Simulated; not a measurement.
ScCuO2: response to strain

The parent structure is ScCuO₂ (space group P6_3/mmc, No. 194; a = 3.203 Å, c = 11.284 Å).

Strains are applied to the cell and any free atomic positions relax.

All numbers come from DFT with PBEsol, PAW potentials and a 420 eV plane-wave cutoff, without spin-orbit coupling.

Computed cases, in order: the unstrained base; isotropic strain +0.75 %; isotropic strain +1.50 %; isotropic strain +2.25 %; isotropic strain +3.00 %.

### Question
Between which two neighbouring cases does the gap turn between direct and indirect?

### Answer
Between isotropic strain +2.25 % (2.32 eV, direct at M) and isotropic strain +3.00 % (2.29 eV, indirect, M → Γ). The whole series: the unstrained base: 2.33 eV, direct at M; isotropic strain +0.75 %: 2.33 eV, direct at M; isotropic strain +1.50 %: 2.33 eV, direct at M; isotropic strain +2.25 %: 2.32 eV, direct at M; isotropic strain +3.00 %: 2.29 eV, indirect, M → Γ.

Stability against distortions was not tested. No Hubbard U is applied. All final runs are without spin polarisation.
